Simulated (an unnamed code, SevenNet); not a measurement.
**How the c axis length of LaBr₃ (P6₃/m, No. 176) moves with the method**

No measured value is used here.

```json
[
 {"level (code)": "SevenNet-0", "value (Å)": "4.518"},
 {"level (code)": "LDA (unnamed code)", "value (Å)": "(withheld)"},
 {"level (code)": "PBE (unnamed code)", "value (Å)": "4.501"},
 {"level (code)": "PBEsol-D3(BJ) (unnamed code)", "value (Å)": "(withheld)"},
 {"level (code)": "r²SCAN-D4 (unnamed code)", "value (Å)": "4.514"},
 {"level (code)": "r²SCAN+rVV10 (unnamed code)", "value (Å)": "4.509"},
 {"level (code)": "HSE06 (unnamed code)", "value (Å)": "4.505"}
]
```

**Question.** Fill in the missing entries.

**Answer.** 
- LDA (unnamed code), value (Å): 4.417
- PBEsol-D3(BJ) (unnamed code), value (Å): 4.439

Cutoffs and k meshes differ between the levels. The unnamed code's density-functional and Hartree–Fock values are scalar-relativistic unless marked +SOC, with PAW data made under PBE.

Machine-learned potentials (SevenNet-0) are trained on DFT data: a solid inside that data is no test of them.
